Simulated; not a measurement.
How far PBE and r2SCAN part for Mo, uniaxial strain ε_xx = +1.06 %

Start from Mo in the bcc (W type) structure (space group Im-3m, No. 229; a = 3.161 Å; relaxed with 0.1 eV smearing). Axes: x, y, z lie along the cube axes.

(Cell as relaxed with PBE.)

Levels (PAW, earlier PAW set): PBE (420 eV, spin-orbit coupling left out); r2SCAN (500 eV, no SOC).

Each level relaxes its own structure.

```json
[
 {"base": "volume per atom", "PBE": "15.79 Å³", "r2SCAN": "15.65 Å³"},
 {"base": "lattice parameter a", "PBE": "3.161 Å", "r2SCAN": "3.151 Å"},
 {"base": "band gap", "PBE": "zero", "r2SCAN": "zero"}
]
```

One thing is altered: the cell is stretched by 1.06 % along x with no lateral relaxation, atoms relaxed at fixed cell.

| quantity | PBE | r2SCAN |
|---|---|---|
| stress (xx, yy, zz, yz, xz, xy; compression positive) | (-4.7, -1.6, -1.6, 0.0, 0.0, 0.0) GPa | (-5.0, -1.7, -1.7, 0.0, 0.0, 0.0) GPa |
| shortest interatomic distance | 2.747 Å | 2.739 Å |
| energy relative to the base (free energy F) | +2.5 meV/atom | +2.6 meV/atom |

PBE's shortest interatomic distance lies 0.0086 Å above r2SCAN's (0.3 %). Neither level is exact; r2SCAN is the comparison here, not a measurement.

No phonon test of stability was made. All final runs are without spin polarisation.
